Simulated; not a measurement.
## A computed series for BaTe: pressure series

Take BaTe in the rock salt structure (space group Fm-3m, No. 225; a = 7.065 Å) as the base.

Cell and atoms are relaxed at each pressure.

Computed with Kohn–Sham DFT with the PBE functional, run with PAW and 420 eV plane waves, no spin-orbit coupling.

```json
[
 {"pressure (GPa)": "-2", "volume per atom (Å³/atom)": "47.935"},
 {"pressure (GPa)": "-1", "volume per atom (Å³/atom)": "45.762"},
 {"pressure (GPa)": "0", "volume per atom (Å³/atom)": "44.075"},
 {"pressure (GPa)": "0.3", "volume per atom (Å³/atom)": "43.641"},
 {"pressure (GPa)": "0.7", "volume per atom (Å³/atom)": "?"},
 {"pressure (GPa)": "1.5", "volume per atom (Å³/atom)": "42.039"},
 {"pressure (GPa)": "3", "volume per atom (Å³/atom)": "40.409"},
 {"pressure (GPa)": "7.5", "volume per atom (Å³/atom)": "36.895"},
 {"pressure (GPa)": "10", "volume per atom (Å³/atom)": "35.459"}
]
```

Question: Fit the third-order Birch–Murnaghan form P(V) = (3B₀/2)[(V₀/V)^(7/3) − (V₀/V)^(5/3)]·[1 + (3/4)(B₀′ − 4)((V₀/V)^(2/3) − 1)] (squares taken in P) to the rows shown and predict the withheld row.

Answer: Least squares on the printed values gives V₀ = 44.077 Å³/atom, B₀ = 28.6 GPa, B₀′ = 4.3; this predicts 43.064 Å³/atom, and the run gives 43.056 Å³/atom, 0.008 lower.

Load acts through the strain it causes; cell and atoms are relaxed under it. Whether these cells are dynamically stable was not tested. Competing high-pressure phases were not computed.
